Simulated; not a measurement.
Formation energies of neutral defects against the elements (graphite for carbon, diatomic gases, S8), in monolayer 1H WS2 (eV), each at one geometry relaxed with PBE and evaluated with PBE, r2SCAN. Details: 48-site cell; 3×3×1 Γ-centred k-points; no spin–orbit coupling; energies good to tenths of an eV.

```json
[
 {"defect": "O on the S site", "x: PBE (eV)": "-1.34", "y: r2SCAN (eV)": "-1.34"},
 {"defect": "Te on the S site", "x: PBE (eV)": "1.25", "y: r2SCAN (eV)": "1.38"},
 {"defect": "S vacancy", "x: PBE (eV)": "2.83", "y: r2SCAN (eV)": "3.15"},
 {"defect": "Pt on the S site", "x: PBE (eV)": "2.93", "y: r2SCAN (eV)": "3.18"},
 {"defect": "Se on the S site", "x: PBE (eV)": "0.42", "y: r2SCAN (eV)": "?"}
]
```

**Question.** Fit a straight line to the 4 complete rows and predict the last.

**Answer.** Means: x = 1.417, y = 1.592; Sxx = 11.915, Sxy = 12.723. Slope 12.723 / 11.915 = 1.07, intercept 1.592 − 1.07 × 1.417 = 0.08 eV; the rows scatter by 0.05 eV about the line, and R² = 1.00. Prediction: 0.08 + 1.07 × 0.42 = 0.53 eV. The calculation gave 0.48 eV, 0.05 eV below the line, within its scatter.
